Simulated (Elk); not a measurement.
Short convergence ladders for Pt (Fm-3m, 1 atom in the cell)

```xyz
1
Lattice="0.0000 1.9541 1.9541 1.9541 0.0000 1.9541 1.9541 1.9541 0.0000" Properties=species:S:1:pos:R:3 pbc="T T T"
Pt     0.0000     0.0000     0.0000
```

Base method: PBEsol, all-electron FP-LAPW, Elk's shipped species files, APW+lo basis with extra local orbitals (Elk).

Base settings: xctype = 22; rgkmax = 8; swidth = 0.00367493 Ha; ngridk = 5 5 5; gmaxvr = 16 1/bohr; nxlo = 2; lorbcnd = true; rmtscf = 0.88; lmaxi = 3; maxscl = 100.

**The setting gmaxvr**

The mesh stays at the base's, so the ladder's end is converged at best in this setting alone.

Only quantities that move along the ladder and can be compared are tabulated.

```csv
gmaxvr,free energy less the last step's (meV/atom)
8 1/bohr,3.59
10 1/bohr,3.38
12 1/bohr,2.81
14 1/bohr,1.78
16 1/bohr,1.45
20 1/bohr,0.80
24 1/bohr,0.00
```

State of the free energy at the end of the ladder: still drifting one way, by 1.5 meV/atom over the last two steps, so the last step is no safe reference.

Two neighbours can agree and both be off: 8 1/bohr and 10 1/bohr differ by 0.22 meV/atom in the free energy, yet lie about 3.4 meV/atom from the last step.

**The setting lmaxo**

The mesh stays at the base's, so the ladder's end is converged at best in this setting alone.

Only quantities that move along the ladder and can be compared are tabulated.

| lmaxo | free energy less the last step's (meV/atom) |
|---|---|
| 3 | 17.90 |
| 4 | 13.00 |
| 5 | 9.81 |
| 7 | 0.17 |
| 8 | 0.00 |

Coarsest tabulated lmaxo that holds the free energy within 5 meV/atom of the last step, with all finer ones: 7; the tabulated step before, 5, is off by 9.8 meV/atom. The ladder skips 6, so it doesn't tell whether 6 would do.

On the base run: the starting cell has typed, rounded lattice constants, without a prior relaxation at this level. Its lattice was rescaled by up to half a per cent. Spin polarisation is off. Values depend on the basis (sphere radii, cutoffs, local orbitals), which need not be converged. Without a gap this mesh is coarse (it stands for a supercell whose shortest vector is 14 Å).
